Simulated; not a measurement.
Cell and atoms of amorphous Si28C16N24O4H8:

```xyz
80
Lattice="10.0084 0.0000 0.0000 0.0000 10.0084 0.0000 0.0000 0.0000 10.0084" Properties=species:S:1:pos:R:3 pbc="T T T"
Si     1.9146     1.9469     5.4265
Si     8.1992     1.0469     0.7629
Si     8.6073     9.6892     8.3096
Si     6.1147     8.7782     7.9768
Si     9.8290     3.5301     5.8191
Si     1.7054     0.9671     9.2144
Si     1.1687     8.1907     8.2197
Si     7.5701     7.2846     2.0662
Si     8.6184     9.8902     3.5863
Si     7.7791     1.2860     5.8330
Si     3.4188     3.2876     0.0509
Si     0.6634     1.5292     2.2613
Si     8.6088     6.9121     9.8266
Si     6.4215     6.5548     4.9238
Si     6.4473     9.2569     4.3773
Si     2.8818     4.6526     4.9800
Si     1.3901     9.5897     4.9336
Si     3.5920     9.6104     8.6523
Si     0.0958     6.2484     6.8718
Si     1.2772     6.7789     4.9556
Si     4.8180     2.0336     6.6975
Si     4.0120     2.8507     2.6136
Si     5.0928     0.6315     1.2407
Si     3.9748     7.6587     5.9562
Si     2.0361     5.5376     2.0929
Si     7.7519     4.3698     7.7566
Si     8.3163     7.4131     6.0021
Si     8.3179     4.1840     0.5501
C      1.7312     1.0159     3.7769
C      5.7636     0.9191     4.0973
C      6.9752     9.1267     9.6740
C      0.5735     0.0402     7.7131
C      9.6527     7.6752     4.5814
C      6.0376     1.4462     5.4147
C      3.8144     3.2348     4.3811
C      6.6156     5.9928     3.1090
C      7.8999     2.5057     8.3947
C      5.4118     5.5308     6.1560
C      8.1177     2.5833     9.7820
C      5.0189     3.7112     7.7845
C      5.9507     4.6686     7.0791
C      4.1040     9.2466     0.4759
C      9.7595     4.2030     1.8293
C      0.1207     5.5469     1.7829
N      3.0869     4.1802     1.5775
N      3.6095     2.2091     5.4685
N      4.4356     4.0592     8.8680
N      4.3374     2.1661     0.9808
N      4.4936     8.3773     7.5248
N      9.2488     4.6568     6.9054
N      6.6828     0.2260     0.5788
N      9.1445     6.5513     1.4378
N      1.1905     0.5793     6.4054
N      2.0971     5.7200     3.8559
N      5.3728     8.0173     4.9141
N      1.4711     3.6329     5.6403
N      8.9307     2.3307     5.1988
N      5.0559     1.2295     3.0131
N      8.1581     5.3286     9.2088
N      8.9992     0.9304     2.2906
N      3.9972     5.8348     5.9203
N      0.4623     3.1946     2.2281
N      7.8857     1.3209     7.6894
N      7.4588     8.6817     3.0816
N      7.2690     7.8450     0.3730
N      2.3593     8.1465     5.3681
N      7.6269     8.6262     7.1385
N      9.9976     8.9870     4.1234
O      9.5552     8.0822     9.0952
O      1.2571     0.8001     0.8305
O      4.5671     0.8935     7.9007
O      2.1320     2.6061     9.1947
H      2.7689     0.9280     3.4117
H      5.5947     5.8528     2.7151
H      4.6180     8.2815     0.5878
H      9.2078     7.0397     3.7887
H      9.1737     0.2607     9.8728
H      2.5934     6.7755     1.4633
H      7.1117     5.0130     3.0445
H      3.1276     9.1545     0.9751
```

Computed with PBE, scalar-relativistic without spin-orbit coupling (plane waves to 420 eV, PAW).

The cell was made by melting and quenching with the CHGNet potential and then relaxed with DFT. O and N atoms were pushed apart under 1.9 Å during the dynamics, to hinder bonds among them. The hot cell started wider than the set density and was brought back towards it in steps. It is the lowest in DFT energy of 2 quenches. It is a model cell: composition and starting density were chosen by hand, and all elements were melted together. No dispersion term was used. Its density started from a set value of 2.30 and ended at 2.30 g/cm³. The simulated quench (nominally 500 K/ps over its main leg) is rapid and tends to freeze in more defects than a deposited or slowly cooled glass has. A cell of this size samples the disorder only roughly. The volume was held where the preparation left it, at a PBE pressure of -2.9 GPa (tension). Stress components on the final sampling reach 6.3 GPa. On a 2×2×2 Γ-centred mesh force components of up to 0.19 eV/Å stay, since the relaxation ran on the zone centre alone. Cycles of charging lowered its energy after that relaxation.

Bonds are counted up to Si-Si 2.60 Å, Si-C 2.19 Å, Si-N 2.12 Å, Si-O 2.12 Å, Si-H 1.68 Å, C-C 1.78 Å, C-N 1.72 Å, C-O 1.70 Å, C-H 1.32 Å, N-N 1.70 Å, N-O 1.64 Å, N-H 1.22 Å, O-O 1.58 Å, O-H 1.16 Å, H-H 0.90 Å. Two cations that share two anions don't count as bonded, nor two that share one unless they lie closer than Si-Si 2.38 Å, Si-C 2.00 Å, C-C 1.63 Å.

Give the coordination numbers, mean bond lengths and angles.


Mean coordination of Si: 3.75 (7 with 3, 21 with 4)
Mean coordination of C: 3.31 (11 with 3, 5 with 4)
Mean coordination of N: 2.88 (3 with 2, 21 with 3)
Mean coordination of O: 2.25 (3 with 2, 1 with 3)
Mean coordination of H: 1.00 (8 with 1)
Mean Si-N bond: 1.775 Å (spread 0.066 Å, 58 counted)
Mean Si-C bond: 1.914 Å (spread 0.080 Å, 26 counted)
Mean C-N bond: 1.422 Å (spread 0.084 Å, 11 counted)
Mean Si-Si bond: 2.390 Å (spread 0.108 Å, 5 counted)
Bond angle at Si: mean 109.7°, spread 15.8°
Bond angle at C: mean 114.4°, spread 11.4°
Bond angle at N: mean 119.7°, spread 17.1°
Bond angle at O: mean 130.1°, spread 17.9°

List the pairs of like atoms that count as bonded by the rules above.

Si6-Si18 (2.40 Å), Si7-Si19 (2.60 Å), Si14-Si27 (2.34 Å), Si19-Si27 (2.30 Å), Si19-Si20 (2.31 Å), C30-C34 (1.45 Å), C37-C39 (1.41 Å), C38-C41 (1.37 Å), C40-C41 (1.51 Å), C43-C44 (1.39 Å).
